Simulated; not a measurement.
Consider Sr2GaSbO6 (space group Fm-3m, No. 225; a = 7.8723 Å; a cell from a computed database, its experimental status unchecked). Axes: x, y, z lie along the cube axes.

All numbers come from Kohn–Sham DFT with the PBEsol functional, run with PAW and 420 eV plane waves, without spin-orbit coupling.

A first run, uniaxial strain ε_xx = −1.76 %, gives secant values C11 ≈ 310 GPa and C12 ≈ 110 GPa from its stress. A second run applies isotropic strain +0.97 %.

Task: What does linear elasticity predict for the bulk modulus −ΔP/(ΔV/V₀) in the second run, and what does the run give?

Result: Linear elasticity: (C11 + 2 C12)/3 = 180 GPa. The run gives 150 GPa; any difference comes from nonlinear terms at these strains and numerical noise.

Whether these cells are dynamically stable was not tested.
